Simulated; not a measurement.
```xyz
5
Lattice="3.6376 0.0000 0.0000 0.0000 3.6376 0.0000 0.0000 0.0000 3.6447" Properties=species:S:1:pos:R:3 pbc="T T T"
Ti     1.8188     1.8188     1.5757
Pb     0.0000     0.0000    -0.2604
O      1.8188     1.8188     3.3654
O      1.8188     0.0000     1.4975
O      0.0000     1.8188     1.4975
```

No spin polarisation.

Level of theory: r2SCAN, PAW, cutoff 500 eV, no spin-orbit coupling. Settings: 9×9×8 k-points, 0.05 eV Fermi–Dirac smearing.

Task: What band gap does the calculation give?

Result: 1.32 eV.

Task: What hole mass does the calculation give?

Result: 0.17 mₑ along k, 0.68 mₑ across (at X).

Task: What is the computed smallest direct gap?

Result: 1.33 eV.

Task: Predict the gap character.

Result: Indirect, X → Z.

With Pb present, leaving out spin-orbit coupling can change the band edges. Load acts through the strain it causes; cell and atoms are relaxed under it. Effective masses come from finite differences of ±0.01 Å⁻¹. Along k means along the line from Γ to the band edge. Whether these cells are dynamically stable was not tested. No other phases were tried under pressure. The final runs are not spin-polarised. Along this pressure series the structure jumps between pressure 30 GPa and pressure 50 GPa; cells beyond that are another form of it. The cell was made from PbTiO3 (space group P4mm, No. 99) by this change: pressure 75 GPa.
